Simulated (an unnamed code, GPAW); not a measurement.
An unnamed-code input for a self-consistent single point of LaFeSi (P4/nmm, 6 atoms in the cell) (DFT, LDA (PW92), plane waves, PAW files made with PBE):

Unnamed-code input:
```yaml
crystal:
  lattice:
    - [4.076667, 0.000000, 0.000000]
    - [0.000000, 4.076667, 0.000000]
    - [0.000000, 0.000000, 7.193734]
  atoms:
    - { symbol: La, position: [0.500000, 0.000000, 0.688130] }
    - { symbol: La, position: [0.000000, 0.500000, 0.311870] }
    - { symbol: Fe, position: [0.000000, 0.000000, 0.000000], spin: 4.0 }
    - { symbol: Fe, position: [0.500000, 0.500000, 0.000000], spin: 4.0 }
    - { symbol: Si, position: [0.500000, 0.000000, 0.165670] }
    - { symbol: Si, position: [0.000000, 0.500000, 0.834330] }
kpoints:
  mp_grid: { grid: [5, 5, 3] }
hamiltonian:
  xc: lda
  pseudopotentials: { paw: { folder: ./paw }, kind: paw }
magnetization:
  spin_polarized: true
scf:
  occupations: { method: gaussian, width: 0.02 Ry }
output:
  forces: true
  eigenvalues: true
  stress: true
```

Question: Write the same calculation as an input for GPAW.

Answer: This is the input that was run; spellings and numerical settings could be chosen otherwise.

```python
from ase import Atoms
from ase.units import GPa
from gpaw import GPAW, PW

atoms = Atoms(['La', 'La', 'Fe', 'Fe', 'Si', 'Si'],
              cell=[[4.076667, 0.000000, 0.000000],
                    [0.000000, 4.076667, 0.000000],
                    [0.000000, 0.000000, 7.193734]],
              scaled_positions=[[0.500000, 0.000000, 0.688130],
                                [0.000000, 0.500000, 0.311870],
                                [0.000000, 0.000000, 0.000000],
                                [0.500000, 0.500000, 0.000000],
                                [0.500000, 0.000000, 0.165670],
                                [0.000000, 0.500000, 0.834330]],
              pbc=True)

atoms.set_initial_magnetic_moments([0.0, 0.0, 4.0, 4.0, 0.0, 0.0])

calc = GPAW(spinpol=True,
            mode=PW(850),
            xc='LDA',
            kpts=(5, 5, 3),
            occupations={'name': 'methfessel-paxton', 'width': 0.272, 'order': 0},
            nbands=-12,
            convergence={'density': 1e-05},
            symmetry={'symmorphic': False, 'tolerance': 0.0005},
            maxiter=100)

atoms.calc = calc

energy = atoms.get_potential_energy()
print('Energy (eV):', round(energy, 6))
forces = atoms.get_forces()
print('Forces (eV/Ang):')
print(forces.round(5))
stress = atoms.get_stress()
print('Stress (GPa, Voigt):', (stress / GPa).round(4))
```

Basis, cutoffs, solver keys and any potentials are the target program's own. This input uses DFT LDA (Perdew-Wang 92), plane waves, GPAW PAW datasets LDA (gpaw-data 1.0.1). LDA parametrisations can differ slightly between programs. The width in Ry is rounded to four decimals.

The starting cell comes from a database of computed structures (which also holds hypothetical and non-ambient phases and stackings), without a prior relaxation at this level. Its lattice was rescaled by a random factor within 2.5 % of one.
